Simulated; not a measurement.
HgS in the zinc blende type, held in plane at the (001) lattices named and relaxed along the normal. Left out are strains over 5 % and unequal in-plane strains.

Values marked by level come from PBE (plane waves to 420 eV, PAW); PBE with spin-orbit coupling (plane waves to 420 eV, PAW); HSE06 (plane waves to 420 eV, PAW); HSE06 with spin-orbit coupling (plane waves to 420 eV, PAW). Geometries and values that name no level are of the first. Values not marked SOC have no spin–orbit coupling. HSE06 ran on meshes of its own (5×5×3, 4×4×3, 5×5×4); its edges and gaps are taken over the mesh and over extra points off it, mostly where PBE has its edges.

```
in-plane lattice of  in-plane strain (%)  strain along the normal (%)
-------------------  -------------------  ---------------------------
ZnSe                              -4.320                         6.12
Ge                                -3.760                         5.35
CdS                               -1.100                     withheld
MgSe                             0.06000                        -0.10
CdSe                               3.420                        -5.16
```

Task: Fit y = a + b x to the rows shown by least squares, with x the second column and y the third, and predict the withheld row.

Result: The fit gives a = -0.121 and b = -1.46, with a root-mean-square miss of 0.068 on the rows shown. At x = -1.100 it predicts 1.49; the run gives 1.59, a miss of -0.11.
